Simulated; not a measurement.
Most stable of the computed structures of the (000-1) surface of wurtzite AlN (N plane on top) against the chemical potentials. Δμ(H) counts from half an H2 molecule at 0 K; Δμ(Al) runs from -2.74 eV (N-rich) to 0 (Al-rich), a span set by the bulk's formation energy. Candidates: 2x2 Al adatom at T1; 2x2 with 3 NH2 on 4 top atoms; 2x2 with 3 H on 4 top atoms; Al trimer, 2x2; 2x2 Al adatom at H3; 2x2 with 2 H on 4 top atoms; 2x2 N adatom at H3; 2x2 with 1 H on 4 top atoms. Reservoirs: Al: fcc Al, N: ½ N2(g). These are constructed structures in small cells; real faces may alloy, dewet or reconstruct in larger ones, and not all known structures of the face are among them. Slabs of about 13 Å, Fermi-Dirac smearing of 0.025 eV. Bottom of the slabs: H caps. Relaxed from the named starts with such symmetry as they have, on meshes of like density; energies extrapolated to zero smearing; spin-polarised only for the Al adatom at T1 and the structure with 2 H, the others without spin; no spin-orbit coupling, no U.

All values below come from PBE (plane waves to 420 eV, PAW).

```json
[
 {"Δμ(H) (eV)": "-2.0", "Δμ(Al) = -2.74 eV": "2x2 Al adatom at H3", "Δμ(Al) = -2.05 eV": "2x2 Al adatom at H3", "Δμ(Al) = -1.37 eV": "2x2 Al adatom at H3", "Δμ(Al) = -0.68 eV": "2x2 Al adatom at H3", "Δμ(Al) = 0.00 eV": "2x2 Al adatom at H3"},
 {"Δμ(H) (eV)": "-1.5", "Δμ(Al) = -2.74 eV": "2x2 with 3 H on 4 top atoms", "Δμ(Al) = -2.05 eV": "2x2 with 3 H on 4 top atoms", "Δμ(Al) = -1.37 eV": "2x2 Al adatom at H3", "Δμ(Al) = -0.68 eV": "2x2 Al adatom at H3", "Δμ(Al) = 0.00 eV": "2x2 Al adatom at H3"},
 {"Δμ(H) (eV)": "-1.0", "Δμ(Al) = -2.74 eV": "2x2 with 3 H on 4 top atoms", "Δμ(Al) = -2.05 eV": "2x2 with 3 H on 4 top atoms", "Δμ(Al) = -1.37 eV": "?", "Δμ(Al) = -0.68 eV": "2x2 with 3 H on 4 top atoms", "Δμ(Al) = 0.00 eV": "2x2 with 3 H on 4 top atoms"},
 {"Δμ(H) (eV)": "-0.5", "Δμ(Al) = -2.74 eV": "2x2 with 3 H on 4 top atoms", "Δμ(Al) = -2.05 eV": "2x2 with 3 H on 4 top atoms", "Δμ(Al) = -1.37 eV": "2x2 with 3 H on 4 top atoms", "Δμ(Al) = -0.68 eV": "2x2 with 3 H on 4 top atoms", "Δμ(Al) = 0.00 eV": "2x2 with 3 H on 4 top atoms"},
 {"Δμ(H) (eV)": "0.0", "Δμ(Al) = -2.74 eV": "2x2 with 3 H on 4 top atoms", "Δμ(Al) = -2.05 eV": "2x2 with 3 H on 4 top atoms", "Δμ(Al) = -1.37 eV": "2x2 with 3 H on 4 top atoms", "Δμ(Al) = -0.68 eV": "2x2 with 3 H on 4 top atoms", "Δμ(Al) = 0.00 eV": "?"}
]
```

Problem. Fill in the missing entries.

Solution. 
- -1.0, Δμ(Al) = -1.37 eV: 2x2 with 3 H on 4 top atoms
- 0.0, Δμ(Al) = 0.00 eV: 2x2 with 3 H on 4 top atoms
